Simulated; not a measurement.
Output of an unnamed-code run (abridged):

```
WARN dft: RAYON_NUM_THREADS=1 ignored (pool sized by the plan → 1); use --threads N
basis.fft_grid_basis auto: the FFT boxes are laid along the combinations [[1, 0, 1], [0, 1, 1], [0, 0, 1]] of the cell's own vectors, 3.387, 3.387 and 7.043 Å …
Pseudopotentials: kind: paw
Pseudopotential: Bi, paw, valence charge 15
Pseudopotential: Pd, paw, valence charge 18
Crystal: 3 atoms, lattice volume = 75.969 Å³
Basis set: ecut = 420 eV, 1479 PW (Γ), FFT grids on a1+a3, a2+a3, a3, exchange–correlation on 48×48×96 points (8 copies of the dense FFT grid, shifted against one another)
Bands: 29, of which v1, the nominal top of the filled ones, is band 24 counted from 1 (23 counted from 0)
Symmetry: 16 space group operations
Space group: I4/mmm (ITA 139), of the structure as read, at distance tolerance 4.2e-5 Å
k-points: 75 of 729
PAW frozen core: Bi, regenerated for the run's functional, and the local potential with it
PAW frozen core: Pd, regenerated for the run's functional, and the local potential with it
Initial density: superposition of atomic densities (chi_scale 0.1, normalization cell, long waves kept (reshape's long-wave potential 0.04 eV rms))
Initial wavefunctions: pseudopotential atomic-orbital guess
Eigensolver: davidson
Functional: x = pbesol(κ = 0.804, μ = 0.12345679012345678), c = pbesol(β = 0.046)
SCF iter   1: F=—  HF=-31400.760095 eV  |F-HF|=—  |Δ(HF+E_count)|=         —  Δρ=1.78e-1  dr2=4.67e1  ethr=3.10e-3  ⟨swp⟩=6.4  Hψ=9060  notcnv=0
all-band conjugate gradients solve this SCF's bands
preconditioner: auto → Kerker (q_TF=auto, 2.527 Å⁻¹)
SCF iter   2: F=—  HF=-31397.663096 eV  |F-HF|=—  |Δ(HF+E_count)|=    3.10e0  Δρ=8.44e-2  dr2=1.19e1  ethr=3.10e-3  ⟨swp⟩=2.2  Hψ=4889  notcnv=0
SCF iter   3: F=—  HF=-31396.509005 eV  |F-HF|=—  |Δ(HF+E_count)|=    1.15e0  Δρ=2.29e-2  dr2=1.24e0  ethr=3.10e-3  ⟨swp⟩=2.3  Hψ=3510  notcnv=0
SCF iter   4: F=—  HF=-31396.345212 eV  |F-HF|=—  |Δ(HF+E_count)|=   1.64e-1  Δρ=5.43e-3  dr2=9.29e-2  ethr=2.59e-3  ⟨swp⟩=2.0  Hψ=2835  notcnv=0
SCF iter   5: F=—  HF=-31396.330403 eV  |F-HF|=—  |Δ(HF+E_count)|=   1.48e-2  Δρ=1.58e-3  dr2=9.96e-3  ethr=1.93e-4  ⟨swp⟩=1.6  Hψ=2447  notcnv=0
SCF iter   6: F=—  HF=-31396.328694 eV  |F-HF|=—  |Δ(HF+E_count)|=   1.71e-3  Δρ=4.80e-4  dr2=5.44e-4  ethr=2.07e-5  ⟨swp⟩=1.9  Hψ=2507  notcnv=0
SCF iter   7: F=—  HF=-31396.328627 eV  |F-HF|=—  |Δ(HF+E_count)|=   6.71e-5  Δρ=2.03e-4  dr2=1.15e-4  ethr=1.13e-6  ⟨swp⟩=2.3  Hψ=2962  notcnv=0
SCF iter   8: F=—  HF=-31396.328607 eV  |F-HF|=—  |Δ(HF+E_count)|=   1.97e-5  Δρ=5.51e-5  dr2=6.23e-6  ethr=2.39e-7  ⟨swp⟩=2.0  Hψ=2380  notcnv=0
SCF iter   9: F=—  HF=-31396.328606 eV  |F-HF|=—  |Δ(HF+E_count)|=   1.73e-6  Δρ=1.48e-5  dr2=1.59e-7  ethr=1.30e-8  ⟨swp⟩=2.1  Hψ=3696  notcnv=0
SCF iter  10: F=-31396.328606 eV  HF=-31396.328606 eV  |F-HF|=3.47e-9  |Δ(HF+E_count)|=   1.54e-8  Δρ=3.10e-6  dr2=8.68e-9  ethr=2.08e-10  ⟨swp⟩=5.7  Hψ=8973  notcnv=0
SCF 1 converged in 10 iterations: F = -31396.328606 eV  dr2 = 8.68e-9
SCF converged after 10 iterations
Free energy (F): -31396.328606 eV
Harris-Foulkes:  -31396.328606 eV  (|F-HF|=3.47e-9)
Internal energy: -31396.283938 eV  (E = F + TS)
E sigma→0 (E₀):  -31396.306272 eV
Entropy (-TS):   -0.044668 eV (-14.889 meV/atom)
Fermi energy:    13.595670 eV
--- Per-component energies (eV) ---
  E_band       = -373.377038
  E_kinetic    = 957.686832
  E_local      = -5424.729353  (includes V_loc(G=0)·N_el)
  E_nonlocal   = 1194.564459
  E_hartree    = 2177.517343
  E_xc         = -439.183939
  E_vxc        = -437.446929  (∫ρ·V_xc dr)
  E_paw        = -24764.510915  (= ΣΔE_a)
  E_vpaw       = -1018.483922  (= ΣTr[D̂ρ^β])
  E_aug_tail   = 0.000627  (compensation charges beyond the density's cutoff)
  E_ewald      = -5098.111105
  E_core_change = 0.482114  (= ΣΔE_core)
  E_smearing   = -0.044668  (= −TS)
  E_closure    = -0.000000  (closes the sum)
  Σ components = -31396.328606   (vs F -31396.328606, Δ=0.00e0)
--- Forces (eV/Å), atoms counted from 1 ---
  atom   1  Bi     0.00000000     0.00000000     0.01105952
  atom   2  Bi     0.00000000     0.00000000    -0.01105952
  atom   3  Pd    -0.00000000     0.00000000    -0.00000000
  max |Σ_I F_I| component: 3.47e-18 eV/Å
--- Stress (GPa, compression-positive) ---
       -2.320764       0.000000      -0.000000
        0.000000      -2.320764       0.000000
        0.000000      -0.000000      -2.418793
  P = ⅓ Tr σ = -2.3534 GPa (-23.534 kbar)
  The stress holds the Pulay correction. Without it, at fixed plane waves, as pw.x and ABINIT print it: P = -2.3706 GPa
--- Band table (eV; the first three rows and the last of 75) ---
  k-point 0: bands = ["-71.0061", "-36.7741", "-36.7683", "-36.7683", "-9.5700", "-9.5672", "-9.5059", "-9.4344", "-9.3829", "-9.3829", "-9.3798", "-9.3798", "-9.3503", "-9.3424", "0.1846", "1.8908", "7.4860", "9.7285", "10.4343", "10.4343", [...]
  k-point 1: bands = ["-71.0059", "-36.7737", "-36.7706", "-36.7705", "-9.5357", "-9.5333", "-9.4926", "-9.4205", "-9.3932", "-9.3906", "-9.3861", "-9.3848", "-9.3633", "-9.3571", "0.4811", "2.0987", "7.8426", "9.8004", "10.2629", "10.5260", [...]
  k-point 2: bands = ["-71.0054", "-36.7761", "-36.7760", "-36.7726", "-9.4613", "-9.4467", "-9.4462", "-9.4233", "-9.4102", "-9.4036", "-9.4013", "-9.3982", "-9.3894", "-9.3790", "1.3157", "2.6991", "8.6860", "9.7655", "9.9940", "10.2472", [...]
  k-point 74: bands = ["-71.0060", "-36.7739", "-36.7707", "-36.7681", "-9.5593", "-9.5464", "-9.4993", "-9.4243", "-9.4100", "-9.4013", "-9.3681", "-9.3620", "-9.3526", "-9.3522", "0.8984", "1.1194", "9.2016", "9.7555", "10.1216", "10.5003", [...]
```

The structure:

```
CELL_PARAMETERS angstrom
     -1.69334     1.69334     6.62347
      1.69334    -1.69334     6.62347
      1.69334     1.69334    -6.62347
ATOMIC_POSITIONS crystal
  Bi 0.63232 0.63232 0.00000
  Bi 0.36768 0.36768 0.00000
  Pd 0.00000 0.00000 0.00000
```

Question: What input produced this log?

Answer: Other spellings and defaults could give the same log, and not every line can be read from it. The input that was run (DFT, PBEsol, plane waves, PAW files made with PBE):

Unnamed-code input:
```yaml
crystal:
  lattice:
    - [-1.69334000, 1.69334000, 6.62347000]
    - [1.69334000, -1.69334000, 6.62347000]
    - [1.69334000, 1.69334000, -6.62347000]
  atoms:
    - { symbol: Bi, position: [0.63232000, 0.63232000, 0.00000000] }
    - { symbol: Bi, position: [0.36768000, 0.36768000, 0.00000000] }
    - { symbol: Pd, position: [0.00000000, 0.00000000, 0.00000000] }
basis:
  ecutwfc: 420.0 eV
kpoints:
  mp_grid:
    grid: [9, 9, 9]
hamiltonian:
  xc: pbesol
  pseudopotentials:
    paw: { folder: ./paw }
    kind: paw
scf:
  occupations:
    method: fermi_dirac
    width: 0.1 eV
output:
  forces: true
  eigenvalues: true
  stress: true
```

The starting cell comes from a database of computed structures (which also holds hypothetical and non-ambient phases and stackings), without a prior relaxation at this level. Spin-orbit coupling is off. Spin polarisation is off. The unnamed code's pressure includes its estimate of the finite-basis (Pulay) stress.

The unnamed code is an electronic-structure program.
